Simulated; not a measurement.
Alloy series in TlBr

Base system: TlBr in the CsCl type structure (space group Pm-3m, No. 221).

```
CELL_PARAMETERS angstrom
      3.91452     0.00000     0.00000
      0.00000     3.91452     0.00000
      0.00000     0.00000     3.91452
ATOMIC_POSITIONS crystal
  Tl 0.00000 0.00000 0.00000
  Br 0.50000 0.50000 0.50000
```

The other end (x = 1) is SbBr in the CsCl type structure (space group Pm-3m, No. 221; a hypothetical phase, not in the database extracts checked): 25.30 Å³/atom, gap zero; this end may not be an ambient phase.

Sb replaces a fraction x of Tl; each row is one arrangement (x, atoms in the cell, starting space group or random), fully relaxed.

Computed with PBEsol (PAW, spin-orbit coupling left out), earlier PAW set.

Notes on the quantities. mixing energy: to 0.01 eV only: unlike meshes or grids; against an end that may be hypothetical.

| change | mixing energy | volume per atom |
|---|---|---|
| base | – | 29.99 Å³ |
| x(Sb) = 0.5, 8 atoms, R-3m | -0.10 eV/atom | 30.89 Å³ |
| x(Sb) = 0.5, 8 atoms, Cmcm | -0.10 eV/atom | 29.61 Å³ |
| x(Sb) = 0.667, 6 atoms, P-3m1 | -0.16 eV/atom | 30.26 Å³ |
| x(Sb) = 0.75, 8 atoms, P4/mmm (arrangement A) | -0.02 eV/atom | 28.04 Å³ |
| x(Sb) = 0.75, 8 atoms, P4/mmm (arrangement B) | +0.05 eV/atom | 26.27 Å³ |
| x(Sb) = 0.75, 8 atoms, I4/mmm | -0.13 eV/atom | 30.32 Å³ |

Each cell is one ordered arrangement of few atoms, which overstates ordering effects compared with a random alloy. With Tl present, leaving out spin-orbit coupling can change the band edges. Whether these cells are dynamically stable was not tested. All final runs are without spin polarisation.
